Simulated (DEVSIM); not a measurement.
Structure: TiN/Al2O3/SiO2/p-Si capacitor, at 300 K.

| layer (left to right) | material | thickness (nm) | Na (cm⁻³) |
|---|---|---|---|
| 1 | Al2O3 | 19.0 | - |
| 2 | SiO2 | 1.30 | - |
| 3 | Si | 1100 | 2.9e17 |

Metal gate on the left, work function 4.7 eV. Fixed charge at the semiconductor interface -1.9e11 cm⁻² (in units of +e); no interface traps.

This is a model device: material constants are rounded textbook-type values typed into the input, and sizes, dopings and lifetimes were drawn at random. Values at 300 K.

```tsv
parameter	Al2O3	SiO2	Si
gap (eV)	6.8	9	1.124
affinity (eV)	1.35	0.9	4.05
permittivity	9	3.9	11.7
Nc (cm⁻³)	-	-	2.86e19
Nv (cm⁻³)	-	-	3.1e19
```

Model (solved in DEVSIM): 1D Poisson equation in equilibrium, Boltzmann statistics, complete ionisation; no quantum confinement or tunnelling. Metal contacts follow the ideal Schottky-Mott rule: no Fermi-level pinning, no interface dipoles.

The Al2O3 thickness was swept, all else fixed.

| Al2O3 thickness (μm) | flat-band voltage (V) | capacitance of the dielectric stack (μF/cm²) | minimum of the low-frequency capacitance (μF/cm²) |
|---|---|---|---|
| 0.0076 | -0.31 | 0.752 | 0.147 |
| 0.01 | -0.30 | 0.613 | 0.145 |
| 0.013 | -0.29 | 0.498 | 0.134 |
| 0.016 | -0.28 | 0.419 | 0.130 |
| 0.019 | -0.27 | 0.362 | 0.122 |
| 0.023 | -0.25 | 0.306 | 0.114 |

From the first row to the last the flat-band voltage goes from -0.31 to -0.25. From the first row to the last the capacitance of the dielectric stack goes from 0.752 to 0.306.
